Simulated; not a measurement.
L1₂ (Cu3Au-type) Pt3Co, treated with HSE06 (PAW).

From the output:

```
WARN output.stress: scf.exx.energy_threshold = 1e-6 eV is looser than the 4e-8 eV advised for a stress under a hybrid functional (1e-8 eV for each atom of the …
Crystal: 4 atoms, lattice volume = 61.338 Å³
Basis set: ecut = 460 eV, 1357 PW (Γ), exchange–correlation on 60×60×60 points (8 copies of the dense FFT grid, shifted against one another)
Bands: 44, of which v1, the nominal top of the filled ones, is band 36 counted from 1 (35 counted from 0)
Symmetry: 48 space group operations
Space group: Pm-3m (ITA 221), of the structure as read, at distance tolerance 3.9e-5 Å
k-points: 35 of 512
Initial density: superposition of atomic densities (chi_scale 0.1, normalization cell)
spin=Collinear: Kerker preconditioning applied to the charge; magnetization (m = ρ↑ − ρ↓) channel mixes plain (no charge-response kernel on spin).
SCF 1 converged in 32 iterations: F = -42695.396448 eV  dr2 = 2.37e-10
Crystal: 4 atoms, lattice volume = 61.338 Å³
Initial density: handed on by an earlier stage of this run
spin=Collinear: Kerker preconditioning applied to the charge; magnetization (m = ρ↑ − ρ↓) channel mixes plain (no charge-response kernel on spin).
Crystal: 4 atoms, lattice volume = 61.338 Å³
spin=Collinear: Kerker preconditioning applied to the charge; magnetization (m = ρ↑ − ρ↓) channel mixes plain (no charge-response kernel on spin).
Crystal: 4 atoms, lattice volume = 61.338 Å³
spin=Collinear: Kerker preconditioning applied to the charge; magnetization (m = ρ↑ − ρ↓) channel mixes plain (no charge-response kernel on spin).
SCF 4 converged in 9 iterations: F = -42700.941444 eV  dr2 = 1.03e-10
Magnetization: 3.3317 μB (37.1659 up, 33.8341 down)
Free energy (F): -42700.941444 eV
Internal energy: -42700.920612 eV  (E = F + TS)
E sigma→0 (E₀):  -42700.931028 eV
Fermi energy:    19.795622 eV
--- Forces (eV/Å), atoms counted from 1 ---
  atom   1  Co    -0.00000000     0.00000000     0.00000000
  atom   2  Pt     0.00000000    -0.00000000    -0.00000000
  atom   3  Pt     0.00000000    -0.00000000     0.00000000
  atom   4  Pt     0.00000000    -0.00000000    -0.00000000
--- Stress (GPa, compression-positive) ---
       -9.642929      -0.000000       0.000000
        0.000000      -9.642929       0.000000
       -0.000000       0.000000      -9.642929
  P = ⅓ Tr σ = -9.6429 GPa (-96.429 kbar)
```

**Question.** Write an input file that produces this run.

**Answer.** One answer among several that fit: 
Input:
```yaml
crystal:
  lattice:
    - [3.9437589345, 0.0, 0.0]
    - [0.0, 3.9437589345, 0.0]
    - [0.0, 0.0, 3.9437589345]
  atoms:
    - { symbol: Co, position: [0.0, 0.0, 0.0], spin: 2.0 }
    - { symbol: Pt, position: [0.0, 0.5, 0.5], spin: 0.0 }
    - { symbol: Pt, position: [0.5, 0.0, 0.5], spin: 0.0 }
    - { symbol: Pt, position: [0.5, 0.5, 0.0], spin: 0.0 }
basis:
  ecutwfc: 460
  ecutrho_ratio: 4
  xc_grid: 2
kpoints:
  mp_grid: { grid: [8, 8, 8] }
hamiltonian:
  xc: hse06
  dispersion: none
  pseudopotentials: { kind: paw }
scf:
  occupations: { method: fermi_dirac, width: 0.05 }
  convergence: { dr2_threshold: 0.0000000004 }
output:
  forces: true
  stress: true
  eigenvalues: true
magnetization:
  spin_polarized: true
```

The cell is one volume of an energy–volume scan, off the minimum.

The PAW data were made under PBE.
